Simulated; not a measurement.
We look at the formation energy of Cr2O3 (corundum, R-3c) from the elements. Reaction: 2 Cr (bcc) + 3/2 O2 (gas) → Cr2O3 (corundum). Negative: the products are lower in energy. The value is per atom of the solid.

Cr2O3 (corundum, R-3c), 10 atoms in the cell; spin state with PBE: moments up on 2 and down on 2 atoms, net moment 0.0 μB a cell, k-point mesh 8×8×8 on the run's own vectors.
```
CELL_PARAMETERS angstrom
     -2.46907     4.27655     0.00000
     -4.93813     0.00000     0.00000
     -2.46907     1.42552     4.60180
ATOMIC_POSITIONS crystal
  Cr 0.34525 0.34525 0.96425
  Cr 0.65475 0.65475 0.03575
  Cr 0.15475 0.15475 0.53575
  Cr 0.84525 0.84525 0.46425
  O  0.25000 0.56146 0.25000
  O  0.75000 0.43854 0.75000
  O  0.56146 0.93854 0.25000
  O  0.43854 0.06146 0.75000
  O  0.93854 0.25000 0.25000
  O  0.06146 0.75000 0.75000
```
Directions of the spins with PBE, in the order of the atoms (0 for none): - + + - 0 0 0 0 0 0.

Cr (bcc, Im-3m), 2 atoms in the cell; spin state with PBE: moments up on 1 and down on 1 atoms, net moment 0.0 μB a cell, k-point mesh 20×20×20 on the run's own vectors. Conventional cell: a = 2.8640 Å, b = 2.8640 Å, c = 2.8640 Å, α = 90.00°, β = 90.00°, γ = 90.00°.

An isolated O2 molecule (triplet) in a box of 11 × 11 × 13 Å.

Plane-wave PAW calculations with the program, its default PAW set, cutoff 420 eV, 500 eV for r2SCAN. The structures are at rest with PBE; other levels are single points on them, but for the rows marked own geometry. HSE06 runs on coarser k-point meshes, mended by the PBE difference between the two meshes. Neutral cells; Fermi-Dirac smearing of at most 0.10 eV in the solids, energies taken to zero width. The lattices are those relaxed with PBE, so at other levels the solids can be strained, which adds to the spread. A dispersion term (D3(BJ), or D4 for r2SCAN) was computed beside these levels and is taken off wherever the name lacks it. No zero-point or thermal terms. Cells are local rest points, mostly with their start's symmetry. The d electrons get no Hubbard U. No search over spin orders was made beyond those shown.

Problem. Estimate the value that PBE returns for this input.

Solution. -1.98 eV/atom, for 2 Cr (bcc) + 3/2 O2 (gas) → Cr2O3 (corundum).

Problem. What do the other levels give, and how wide is the spread?

Solution. 
```json
[
 {"Functional": "PBE+D3(BJ)", "value (eV/atom)": "-1.99", "less PBE": "-0.01"},
 {"Functional": "r2SCAN+D4", "value (eV/atom)": "-2.52", "less PBE": "-0.54"},
 {"Functional": "HSE06+D3(BJ)", "value (eV/atom)": "-2.42", "less PBE": "-0.44"},
 {"Functional": "r2SCAN (own geometry)", "value (eV/atom)": "-2.44", "less PBE": "-0.46"}
]
```

The levels span 0.54 eV/atom, from r2SCAN+D4 (-2.52) to PBE (-1.98).
